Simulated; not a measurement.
**BeSe, response to strain**

Start from BeSe in the zinc blende structure (space group F-43m, No. 216; a = 5.178 Å). Axes: x, y, z lie along the cube axes.

Strains are applied to the cell and any free atomic positions relax; under biaxial strain the out-of-plane vector relaxes too; under stress the whole cell relaxes.

Levels (PAW): PBE (420 eV, without spin-orbit coupling); r2SCAN (500 eV, no spin-orbit coupling).

The base cell above is that of PBE; each level relaxes its own structures.

Notes on the quantities. energy relative to the base: free energy F.

| case | energy relative to the base, PBE | energy relative to the base, r2SCAN |
|---|---|---|
| biaxial strain −1.86 %, plane normal [110], relaxed out of plane | +6.7 meV/atom | +7.1 meV/atom |
| isotropic strain −4.88 % | +101 meV/atom | +106 meV/atom |
| isotropic strain −1.56 % | +9.3 meV/atom | +9.8 meV/atom |
| isotropic strain +4.89 % | +76 meV/atom | +80 meV/atom |
| uniaxial strain ε_zz = −0.55 % | +0.2 meV/atom | +0.2 meV/atom |
| tensor shear ε_yz = −1.26 % | +2.3 meV/atom | +2.4 meV/atom |
| tensor shear ε_yz = −0.77 % | +0.8 meV/atom | +0.9 meV/atom |
| strain tensor (xx, yy, zz, yz, xz, xy) = (−0.44, +0.03, −0.36, −0.31, −0.26, +0.06) % | +0.5 meV/atom | +0.6 meV/atom |
| uniaxial stress, 1 GPa compression along x | +0.5 meV/atom | +0.5 meV/atom |
| tensor shear ε_yz = +1.03 % | +1.5 meV/atom | +1.6 meV/atom |
| strain tensor (xx, yy, zz, yz, xz, xy) = (−1.54, +0.01, −0.78, −0.12, +1.87, −0.04) % | +8.1 meV/atom | +8.6 meV/atom |
| strain tensor (xx, yy, zz, yz, xz, xy) = (−1.10, −0.21, +0.13, +0.10, +0.70, −1.14) % | +3.6 meV/atom | +3.8 meV/atom |

The two levels differ by at most about 5.1 meV/atom. Near ties aside, they put the cases in the same order.

Beyond what the load breaks, stability against distortions was not tested.
